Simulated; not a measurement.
Consider SiO2 in the rutile structure (space group P4_2/mnm, No. 136; a = 4.195 Å, c = 2.678 Å). Axes: x, y, z lie along a, b, c of the conventional cell.

All numbers come from DFT with PBEsol, PAW potentials and a 420 eV plane-wave cutoff, scalar-relativistic without spin-orbit coupling.

The change: the cell is scaled by 1.0300 in all directions; the atoms relax in the strained cell.

Predict the stress tensor and what it implies for the stiffness.

Stress of the strained cell less that of the base (GPa, compression positive):
```
 -18.71    0.00    0.00
   0.00  -18.71    0.00
   0.00    0.00  -27.73
```

Then B = −ΔP/(ΔV/V₀) with ΔV/V₀ = 0.0927 gives secant stiffness values (nonlinear terms included at this strain): B (at held cell shape, above the free-shape value) ≈ 234 GPa.

As a check, the harmonic strain energy −½ V₀ Δσ:ε is 48 meV/atom; the computed energy rise is 53 meV/atom.

Stability against distortions was not tested.
